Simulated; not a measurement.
A 95-atom cell of Sr on the Hf site + O vacancy in monoclinic HfO2, charge 0, off equilibrium (a step of a relaxation). Method: PBE, PAW (plane waves to 420 eV). 2×2×2 shifted k-points, no spin polarisation. The relaxation began from host sites, with small random moves.

```
95
Lattice="10.323 0.000 0.003 0.000 10.424 0.000 -1.800 0.000 10.552" Properties=species:S:1:pos:R:3 pbc="T T T"
Sr     1.244     0.188     1.148
Hf     0.786     2.385     3.730
Hf     3.459     2.791     1.497
Hf     3.033     4.984     4.181
O     -0.414     0.886     4.481
O     -0.013     1.674     1.838
O      1.442     3.871     5.162
O      1.895     3.941     2.520
O      2.381     1.242     2.708
O      2.777     1.314     0.154
O      4.222     3.501     3.433
O      4.683     4.327     0.801
Hf     0.336     0.222     6.367
Hf    -0.144     2.389     8.962
Hf     2.576     2.837     6.811
Hf     2.119     4.984     9.457
O     -0.913     1.675     7.125
O      0.507     3.842    10.471
O      0.984     3.942     7.797
O      1.486     1.219     8.074
O      1.915     1.335     5.400
O      3.326     3.508     8.717
O      3.778     4.326     6.082
Hf     1.237     5.443     1.095
Hf     0.794     7.594     3.740
Hf     3.469     8.047     1.540
Hf     3.025    10.210     4.178
O     -0.422     6.098     4.476
O      0.036     6.932     1.843
O      1.434     9.082     5.161
O      1.936     9.146     2.552
O      2.376     6.483     2.756
O      2.818     6.558     0.130
O      4.227     8.717     3.433
O      4.671     9.533     0.804
Hf     0.341     5.433     6.383
Hf    -0.108     7.549     8.975
Hf     2.569     8.046     6.821
Hf     2.141    10.148     9.479
O     -1.312     6.110     9.759
O     -0.866     6.916     7.118
O      0.585     9.044    10.428
O      1.014     9.147     7.738
O      1.465     6.482     8.034
O      1.916     6.558     5.397
O      3.324     8.705     8.712
O      3.772     9.532     6.083
Hf     6.400     0.215     1.099
Hf     5.951     2.374     3.741
Hf     8.634     2.789     1.497
Hf     8.183     4.996     4.177
O      4.735     0.894     4.479
O      5.194     1.713     1.832
O      6.610     3.871     5.155
O      7.053     3.945     2.526
O      7.529     1.264     2.771
O      8.036     1.312     0.131
O      9.382     3.496     3.442
O      9.840     4.310     0.804
Hf     5.495     0.230     6.384
Hf     5.047     2.388     9.009
Hf     7.728     2.829     6.817
Hf     7.279     4.985     9.456
O      3.837     0.894     9.760
O      4.294     1.721     7.114
O      5.708     3.877    10.431
O      6.158     3.944     7.798
O      6.681     1.267     8.004
O      7.090     1.335     5.400
O      8.495     3.454     8.756
O      8.949     4.320     6.081
Hf     6.395     5.435     1.110
Hf     5.948     7.593     3.731
Hf     8.628     8.042     1.542
Hf     8.193    10.207     4.178
O      4.747     6.098     4.482
O      5.196     6.918     1.847
O      6.596     9.086     5.149
O      7.057     9.160     2.511
O      7.526     6.482     2.761
O      7.989     6.547     0.130
O      9.385     8.705     3.444
O      9.838     9.514     0.745
Hf     5.500     5.442     6.383
Hf     5.045     7.593     9.008
Hf     7.744     8.035     6.817
Hf     7.285    10.142     9.470
O      3.851     6.102     9.750
O      4.287     6.919     7.115
O      5.701     9.088    10.439
O      6.153     9.150     7.796
O      6.628     6.481     8.034
O      7.080     6.549     5.410
O      8.437     8.705     8.744
O      8.935     9.538     6.081
```

Problem. Which atoms (counted from 1) feel the largest forces, and how much energy is released by the end of this relaxation?

Solution. 
| atom | Fx | Fy | Fz | size (eV/Å) |
|---|---|---|---|---|
| O6 | -2.98 | 3.95 | 1.16 | 5.08 |
| O83 | -3.89 | -1.70 | -1.98 | 4.68 |
| O10 | 1.30 | 2.01 | -3.60 | 4.32 |
| Hf14 | 3.63 | 1.80 | 0.50 | 4.08 |
| O9 | 1.37 | 1.86 | 3.10 | 3.86 |
| O31 | 0.89 | -2.52 | 2.20 | 3.46 |
Relaxation lowers the energy by 4.38 eV.
